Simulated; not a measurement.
**Response to strain and stress in BeS**

Start from BeS in the zinc blende structure (space group F-43m, No. 216).

```
CELL_PARAMETERS angstrom
      0.00000     2.43799     2.43799
      2.43799     0.00000     2.43799
      2.43799     2.43799     0.00000
ATOMIC_POSITIONS crystal
  S  0.75000 0.75000 0.75000
  Be 0.00000 0.00000 0.00000
```

Cartesian axes are those of the cell as printed.

Strains are applied to the cell and any free atomic positions relax; under biaxial strain the out-of-plane vector relaxes too; under stress the whole cell relaxes.

Level of theory: PBE (PAW; 420 eV plane waves; spin-orbit coupling left out).

Candidates:
(a) uniaxial stress, 3 GPa compression along z
(b) isotropic strain +1.41 %
(c) biaxial strain +1.03 %, plane normal [001], relaxed out of plane
(d) isotropic strain +2.97 %

Base values:

- Band gap = 3.15 eV

### Question
Order them by band gap, lowest first.

### Answer
(a) uniaxial stress, 3 GPa compression along z (2.85 eV), (c) biaxial strain +1.03 %, plane normal [001], relaxed out of plane (3.02 eV), (b) isotropic strain +1.41 % (3.23 eV), (d) isotropic strain +2.97 % (3.32 eV)

Beyond what the load breaks, stability against distortions was not tested.
